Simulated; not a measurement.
Starting geometry of a relaxation of a model of amorphous hafnium silicate (Hf6Si14O40), as a machine-learned potential (CHGNet) left it. It is a model cell: composition and starting density were chosen by hand, and all elements were melted together.

```xyz
60
Lattice="9.2955 0.0000 0.0000 0.0000 9.2955 0.0000 0.0000 0.0000 9.2955" Properties=species:S:1:pos:R:3 pbc="T T T"
Hf     0.4407     7.7711     4.3964
Hf     8.8221     3.3822     4.7106
Hf     0.5899     1.9604     7.4373
Hf     7.4076     7.1550     0.7811
Hf     4.7749     4.8732     1.1897
Hf     7.9516     6.2881     6.7159
Si     7.4545     0.5046     2.8171
Si     6.6300     5.6589     3.7860
Si     7.1473     2.3041     0.4374
Si     3.2060     2.7335     8.9628
Si     1.5572     5.0123     2.5099
Si     1.2740     8.3560     0.0339
Si     0.0738     4.3979     8.9996
Si     6.6749     1.3889     5.6578
Si     3.8691     7.2631     8.2847
Si     4.1019     2.6760     6.1350
Si     2.2694     1.1644     4.4991
Si     4.7177     5.5713     5.9189
Si     6.0577     9.1128     7.9344
Si     2.5099     1.2762     1.4716
O      4.8662     6.5724     0.1248
O      6.4941     5.8760     2.1402
O      3.7691     4.2291     5.8608
O      0.0693     7.5726     6.2949
O      7.6875     6.6864     4.4869
O      6.5893     1.1068     8.7688
O      6.7267     8.6465     1.9275
O      0.8425     0.2033     8.2393
O      3.9638     1.8161     0.8706
O      6.5894     1.2086     4.0447
O      3.2222     2.1008     7.4408
O      0.8693     3.9007     3.4574
O      6.2777     9.2656     6.3258
O      3.7624     1.6435     4.9423
O      2.1863     9.0249     1.2284
O      2.2937     7.2415     8.7074
O      2.1460     1.6908     2.9611
O      8.2775     5.5804     8.6737
O      4.4945     8.7962     8.2428
O      3.1582     4.7814     2.2963
O      8.9103     4.6993     6.0603
O      7.1222     4.1132     3.9619
O      5.0980     5.9420     4.3508
O      6.1379     5.4270     6.6625
O      8.4582     2.9386     8.9042
O      8.8094     9.2675     3.5066
O      3.7208     4.2258     8.9148
O      1.7222     2.2473     0.3242
O      5.7098     2.5304     6.3091
O      6.1191     3.4788     0.7465
O      0.7310     4.8574     1.0924
O      1.2569     6.4315     3.2195
O      7.0159     7.8114     8.2192
O      9.2550     7.7435     0.7584
O      1.2200     2.0165     5.4680
O      2.0804     8.8846     4.6372
O      8.1700     1.8753     6.1615
O      3.8833     6.6937     6.7549
O      7.8186     1.7377     1.8027
O      1.1335     3.8835     7.8733
```

The numbers are results of PBE, scalar-relativistic without spin-orbit coupling (plane waves to 420 eV, PAW), not measurements. Sampling: the zone centre alone; Fermi-Dirac width 0.02 eV; no spin polarisation. The cell is held.

Bonds are counted up to Hf-Hf 3.34 Å, Hf-Si 2.89 Å, Hf-O 2.66 Å, Si-Si 2.60 Å, Si-O 1.90 Å, O-O 1.58 Å. Two cations that share two anions don't count as bonded, nor two that share one unless they lie closer than Hf-Hf 3.25 Å, Hf-Si 2.81 Å, Si-Si 2.38 Å.

Question: What does the relaxation do?

Answer: The energy falls by 2 meV/atom in 9 steps, and the largest force component goes from 0.43 to 0.023 eV/Å. Self-consistency was reached. Stress components of up to 5.1 GPa stay. Mean coordination at one set of cut-offs (metal atoms count anions alone where O, N, F or Cl are present): Hf 5.50 to 5.50, Si 4.00 to 4.00, O 2.23 to 2.23.

Question: How do the atoms move (Å, apart from the cell's own change and a common shift)?

Answer: 
| atom | dx | dy | dz |
|---|---|---|---|
| O41 | 0.04 | -0.01 | -0.10 |
| O36 | -0.05 | 0.02 | -0.09 |
| O21 | -0.09 | -0.01 | -0.04 |
| O27 | 0.06 | -0.03 | 0.07 |
| O46 | 0.05 | 0.06 | 0.06 |
| O47 | 0.07 | -0.04 | -0.04 |
| Hf2 | -0.05 | -0.04 | -0.06 |
| O30 | 0.05 | 0.05 | 0.05 |
| O37 | 0.03 | -0.07 | -0.01 |
| O28 | -0.08 | 0.00 | 0.00 |
| O32 | 0.00 | -0.07 | -0.03 |
| O50 | 0.03 | 0.04 | 0.06 |
| O53 | -0.03 | 0.01 | 0.06 |
| O49 | -0.03 | -0.02 | 0.06 |
| Si15 | -0.04 | 0.02 | -0.05 |
| O56 | 0.03 | -0.02 | 0.05 |
| Si14 | 0.00 | 0.00 | 0.06 |
| Hf6 | 0.02 | -0.05 | -0.04 |
| O58 | -0.02 | 0.03 | -0.05 |
| O35 | 0.03 | -0.02 | -0.05 |
| Si7 | 0.03 | 0.00 | 0.05 |
| O54 | 0.04 | 0.00 | 0.04 |
| O26 | -0.04 | 0.02 | 0.04 |
| O51 | -0.05 | 0.01 | 0.02 |
| O40 | -0.03 | -0.03 | -0.03 |
| O31 | -0.05 | 0.01 | -0.02 |
| O42 | -0.02 | 0.02 | -0.03 |
| Si19 | -0.02 | 0.01 | 0.04 |
| O44 | -0.01 | 0.02 | -0.04 |
| Hf4 | 0.04 | 0.01 | 0.02 |
| O33 | 0.01 | -0.01 | 0.04 |
| O43 | -0.01 | 0.02 | -0.04 |
| Hf3 | 0.03 | 0.03 | 0.01 |
| O29 | 0.03 | -0.03 | -0.01 |
| Si18 | 0.00 | 0.02 | -0.04 |
| O57 | -0.01 | 0.02 | 0.03 |
| Hf5 | -0.02 | 0.03 | -0.02 |
| O39 | -0.03 | 0.02 | -0.02 |
| Si20 | 0.02 | -0.03 | -0.01 |
| O60 | 0.00 | 0.03 | 0.02 |
| Si9 | -0.01 | 0.02 | 0.03 |
| Si11 | -0.02 | -0.03 | 0.01 |
| Si10 | 0.02 | -0.03 | 0.00 |
| O25 | 0.01 | 0.02 | -0.02 |
| Si8 | 0.00 | 0.03 | -0.01 |
| Hf1 | 0.03 | 0.00 | 0.02 |
| Si12 | -0.01 | 0.01 | -0.03 |
| O23 | 0.01 | 0.01 | -0.02 |
| O59 | 0.00 | -0.01 | 0.03 |
| O24 | -0.02 | 0.02 | 0.01 |
| O45 | 0.00 | -0.01 | 0.03 |
| O48 | 0.02 | -0.01 | 0.00 |
| Si17 | 0.01 | -0.02 | 0.01 |
| O52 | -0.01 | -0.02 | 0.00 |
| Si16 | -0.02 | 0.01 | -0.01 |
| O22 | 0.00 | 0.01 | -0.02 |
| O34 | 0.01 | 0.02 | -0.01 |
| O38 | 0.01 | 0.00 | -0.01 |
| Si13 | 0.00 | -0.01 | 0.01 |
| O55 | 0.00 | -0.01 | -0.01 |
